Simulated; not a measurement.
Functionals compared on SiH3 on the 1x1 (10-10) surface of wurtzite AlN (cut with top plane Al + N), one in a 2x1 cell, started at the site 'hollow Al-Al-N-N', in the program (plane waves, PAW). The structure was relaxed with PBE; the other rows are single points on it, each with its references at the same level. Cutoff 420 eV (500 eV for r2SCAN). The points keep PBE's geometry, so the relaxation of a polaron and the settling of charge on one site are left out.

Model: 36-atom slab, 8.9 Å thick at the start under the adsorbate (thin: gaps and levels are the slab's own), 3x4x1 mesh, Fermi-Dirac 0.01 eV, dipole correction, 16 atoms held, the rest relaxed; no symmetry held; spin-polarised, ending with about 0.8 μB a cell; orders that need a larger cell were not tried, no spin-orbit, no U, no dispersion correction. At the end it is bonded to Al + N. In PBE it is, or lies within 0.03 eV of, the lowest of the starts that converged. These notes are the PBE run's. RPBE: The program's check for a lower electronic state was not made. r2SCAN: The program's check for a lower electronic state was not made. Adsorption energies are against SiH4(g) − ½ H2(g). A negative adsorption energy means that the adsorbate is more stable on the surface than in its reference.

```
functional  adsorption energy (eV)  rough cost of the single point
----------  ----------------------  ------------------------------
PBE                          -0.18                               –
RPBE                             …          roughly 6 core-minutes
r2SCAN                       -0.34         roughly 10 core-minutes
```

### Question
Some entries are withheld; supply them.

### Answer

- RPBE, adsorption energy (eV): 0.05

The program is an electronic-structure code.
